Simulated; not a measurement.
## How far PBE and PBEsol part for Rb, isotropic strain −2.84 %

Take Rb in the bcc (W type) structure (space group Im-3m, No. 229; a = 5.6710 Å; relaxed with 0.1 eV smearing) as the base.

(Cell as relaxed with PBE.)

Levels (PAW): PBE (420 eV, without spin-orbit coupling); PBEsol (420 eV, scalar-relativistic without spin-orbit coupling).

Each level relaxes its own structure.

```
base                      PBE    PBEsol
-------------------  --------  --------
volume per atom      91.19 Å³  86.64 Å³
lattice parameter a   5.671 Å   5.575 Å
band gap                 zero      zero
```

Perturbation: the cell is scaled by 0.9716 in all directions; the atoms relax in the strained cell.

| quantity | PBE | PBEsol |
|---|---|---|
| energy relative to the base (free energy F) | +6.3 meV/atom | … |
| pressure | 0.3 GPa | … |

Task: What does PBEsol give?

Result: 
- energy relative to the base (free energy F), PBEsol: +5.9 meV/atom
- pressure, PBEsol: 0.3 GPa

PBE's energy relative to the base lies 0.5 meV/atom above PBEsol's; the two agree on the pressure. Neither level is exact; PBEsol is the comparison here, not a measurement.

Stability against distortions was not tested. All final runs are without spin polarisation.
